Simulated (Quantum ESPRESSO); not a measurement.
**Worked example: self-consistent single point of Nb₃Sn (Pm-3n, 8 atoms in the cell) in Quantum ESPRESSO**

Level of theory: PBE, PSlibrary PAW (PBE) pseudopotentials (plane waves; Quantum ESPRESSO).

This input was run:

```fortran
&CONTROL
   calculation = 'scf',
   prefix = 'pwscf',
   outdir = './tmp/',
   pseudo_dir = './',
   tprnfor = .true.,
   tstress = .true.,
/
&SYSTEM
   ibrav = 1,
   celldm(1) = 10.204840437,
   nat = 8,
   ntyp = 2,
   ecutwfc = 55,
   ecutrho = 330,
   occupations = 'smearing',
   smearing = 'gauss',
   degauss = 0.0073499,
/
&ELECTRONS
   conv_thr = 1.0d-10,
   mixing_beta = 0.5,
/
ATOMIC_SPECIES
Nb    92.9064  Nb.pbe-spn-kjpaw_psl.1.0.0.UPF
Sn   118.7100  Sn.pbe-dn-kjpaw_psl.1.0.0.UPF
ATOMIC_POSITIONS {crystal}
Nb    0.250000000    0.000000000    0.500000000
Nb    0.750000000    0.000000000    0.500000000
Nb    0.500000000    0.750000000    0.000000000
Nb    0.500000000    0.250000000    0.000000000
Nb    0.000000000    0.500000000    0.750000000
Nb    0.000000000    0.500000000    0.250000000
Sn    0.000000000    0.000000000    0.000000000
Sn    0.500000000    0.500000000    0.500000000
K_POINTS {automatic}
5 5 5  0 0 0
```

Log, with long lists cut:

```
     file Nb.pbe-spn-kjpaw_psl.1.0.0.UPF: wavefunction(s)  4S 4P 4D renormalized
     file Sn.pbe-dn-kjpaw_psl.1.0.0.UPF: wavefunction(s)  5S 5P 4D renormalized
     G-vector sticks info
     --------------------
     sticks:   dense  smooth     PW     G-vecs:    dense   smooth      PW
     Sum        2733    1829    509               107783    58365    8709

     bravais-lattice index     =            1
     lattice parameter (alat)  =      10.2048  a.u.
     unit-cell volume          =    1062.7195 (a.u.)^3
     number of atoms/cell      =            8
     number of atomic types    =            2
     number of electrons       =       106.00
     number of Kohn-Sham states=           64
     kinetic-energy cutoff     =      55.0000  Ry
     charge density cutoff     =     330.0000  Ry
     scf convergence threshold =      1.0E-10
     mixing beta               =       0.5000
     number of iterations used =            8  plain     mixing
     Exchange-correlation= SLA  PW   PBX  PBC
                           (   1   4   3   4   0   0   0)

     crystal axes: (cart. coord. in units of alat)
               a(1) = (   1.000000   0.000000   0.000000 )
               a(2) = (   0.000000   1.000000   0.000000 )
               a(3) = (   0.000000   0.000000   1.000000 )

     reciprocal axes: (cart. coord. in units 2 pi/alat)
               b(1) = (  1.000000  0.000000  0.000000 )
               b(2) = (  0.000000  1.000000  0.000000 )
               b(3) = (  0.000000  0.000000  1.000000 )

     ./Nb.pbe-spn-kjpaw_psl.1.0.0.UPF
     Pseudo is Projector augmented-wave + core cor, Zval = 13.0
     Shape of augmentation charge: PSQ
     Using radial grid of 1227 points,  6 beta functions with:
     Q(r) pseudized with 0 coefficients

     ./Sn.pbe-dn-kjpaw_psl.1.0.0.UPF
     Pseudo is Projector augmented-wave + core cor, Zval = 14.0
     Shape of augmentation charge: PSQ
     Using radial grid of 1243 points,  6 beta functions with:
     Q(r) pseudized with 0 coefficients

     atomic species   valence    mass     pseudopotential
     Nb               13.00    92.90640     Nb( 1.00)
     Sn               14.00   118.71000     Sn( 1.00)

     48 Sym. Ops., with inversion, found (24 have fractional translation)

   Cartesian axes

     site n.     atom                  positions (alat units)
         1        Nb     tau(   1) = (   0.2500000   0.0000000   0.5000000  )
         2        Nb     tau(   2) = (   0.7500000   0.0000000   0.5000000  )
         3        Nb     tau(   3) = (   0.5000000   0.7500000   0.0000000  )
         4        Nb     tau(   4) = (   0.5000000   0.2500000   0.0000000  )
         5        Nb     tau(   5) = (   0.0000000   0.5000000   0.7500000  )
         6        Nb     tau(   6) = (   0.0000000   0.5000000   0.2500000  )
         7        Sn     tau(   7) = (   0.0000000   0.0000000   0.0000000  )
         8        Sn     tau(   8) = (   0.5000000   0.5000000   0.5000000  )

     number of k points=    10  Gaussian smearing, width (Ry)=  0.0073
                       cart. coord. in units 2pi/alat
        k(    1) = (   0.0000000   0.0000000   0.0000000), wk =   0.0160000
        k(    2) = (   0.0000000   0.0000000   0.2000000), wk =   0.0960000
        k(    3) = (   0.0000000   0.0000000   0.4000000), wk =   0.0960000
   [... 7 lines left out ...]

     Dense  grid:   107783 G-vectors     FFT dimensions: (  60,  60,  60)

     Smooth grid:    58365 G-vectors     FFT dimensions: (  50,  50,  50)

     Initial potential from superposition of free atoms

     starting charge     105.9896, renormalised to     106.0000

     Self-consistent Calculation

     iteration #  1     ecut=    55.00 Ry     beta= 0.50
     Davidson diagonalization with overlap
     ethr =  1.00E-02,  avg # of iterations =  2.0

     Threshold (ethr) on eigenvalues was too large:
     Diagonalizing with lowered threshold

     Davidson diagonalization with overlap
     ethr =  2.04E-04,  avg # of iterations =  2.0

     total energy              =   -2889.75342539 Ry
     estimated scf accuracy    <       0.23644926 Ry

     iteration #  2     ecut=    55.00 Ry     beta= 0.50
     Davidson diagonalization with overlap
     ethr =  2.23E-04,  avg # of iterations =  2.0

     total energy              =   -2889.78494306 Ry
     estimated scf accuracy    <       0.01839062 Ry

     iteration #  3     ecut=    55.00 Ry     beta= 0.50
     Davidson diagonalization with overlap
     ethr =  1.73E-05,  avg # of iterations =  2.9

     total energy              =   -2889.78786412 Ry
     estimated scf accuracy    <       0.00187373 Ry

   [... 6 blocks of this kind left out ...]

     iteration # 10     ecut=    55.00 Ry     beta= 0.50
     Davidson diagonalization with overlap
     ethr =  4.74E-13,  avg # of iterations =  4.6

     total energy              =   -2889.78808364 Ry
     estimated scf accuracy    <          1.9E-10 Ry

     iteration # 11     ecut=    55.00 Ry     beta= 0.50
     Davidson diagonalization with overlap
     ethr =  1.75E-13,  avg # of iterations =  4.0

     End of self-consistent calculation

          k = 0.0000 0.0000 0.0000 (  7249 PWs)   bands (ev):

   -38.5019 -38.4474 -38.4474 -38.2710 -38.2710 -38.2710 -15.2544 -15.2544
   -15.1349 -14.6877 -14.6877 -14.6877 -14.4010 -14.4010 -14.4010 -14.3887
   -14.3887 -14.3887 -14.3116 -14.3116 -14.3116 -13.7665 -13.7665 -13.7665
    -4.6529  -4.6529  -4.6420  -4.6420  -4.6229  -4.6229  -4.6229  -4.6198
    -4.6198  -4.6198   7.1702   8.6252  12.7899  12.7899  12.7899  13.1521
    13.1521  13.1521  13.4780  13.4780  13.9882  14.3992  14.3992  14.3992
    14.9488  15.6668  15.6668  15.6668  16.1106  16.1106  18.2546  18.3957
    18.3957  18.3957  19.3418  19.3418  19.4544  19.4544  19.6687  19.6688

          k = 0.0000 0.0000 0.2000 (  7292 PWs)   bands (ev):

   -38.4932 -38.4512 -38.4343 -38.2899 -38.2717 -38.2717 -15.2496 -15.2105
   -15.0623 -14.6842 -14.6842 -14.6557 -14.4338 -14.4338 -14.4159 -14.3926
   -14.3500 -14.3500 -14.3208 -14.3208 -14.3203 -13.9152 -13.7667 -13.7667
    -4.6525  -4.6506  -4.6437  -4.6422  -4.6255  -4.6255  -4.6229  -4.6207
    -4.6207  -4.6201   7.3706   8.5623  12.5343  12.7009  12.8522  12.8522
    13.2597  13.2597  13.5058  14.0206  14.2561  14.3392  14.4124  14.4124
    15.0461  15.6430  15.7035  15.7035  16.1655  16.1795  17.9847  18.2755
    18.2755  18.7339  18.9764  19.0825  19.1971  19.3566  19.3629  19.3629

   [... 8 blocks of this kind left out ...]

     the Fermi energy is    16.1441 ev

!    total energy              =   -2889.78808364 Ry
     estimated scf accuracy    <          4.8E-11 Ry
     smearing contrib. (-TS)   =      -0.00658549 Ry
     internal energy E=F+TS    =   -2889.78149815 Ry

     The total energy is F=E-TS. E is the sum of the following terms:
     one-electron contribution =    -172.19311853 Ry
     hartree contribution      =     158.33633973 Ry
     xc contribution           =    -207.61535279 Ry
     ewald contribution        =    -793.65503548 Ry
     one-center paw contrib.   =   -1874.65433108 Ry

     convergence has been achieved in  11 iterations

     Forces acting on atoms (cartesian axes, Ry/au):

     atom    1 type  1   force =     0.00000000    0.00000000    0.00000000
   [... zero for the other atoms too ...]

     Total force =     0.000000     Total SCF correction =     0.000000

          total   stress  (Ry/bohr**3)                   (kbar)     P=      -78.17
  -0.00053140   0.00000000   0.00000000          -78.17        0.00        0.00
   0.00000000  -0.00053140   0.00000000            0.00      -78.17        0.00
   0.00000000   0.00000000  -0.00053140            0.00        0.00      -78.17

   JOB DONE.
```

The run converged in 11 iterations.

The starting cell comes from a database of computed structures (which also holds hypothetical and non-ambient phases and stackings), without a prior relaxation at this level. Its lattice was rescaled by a random factor within 2.5 % of one. Spin polarisation is off. With a pressure of about -8 GPa the cell is away from its equilibrium volume at this level.

Cost on one core of a shared machine: roughly 4 min.
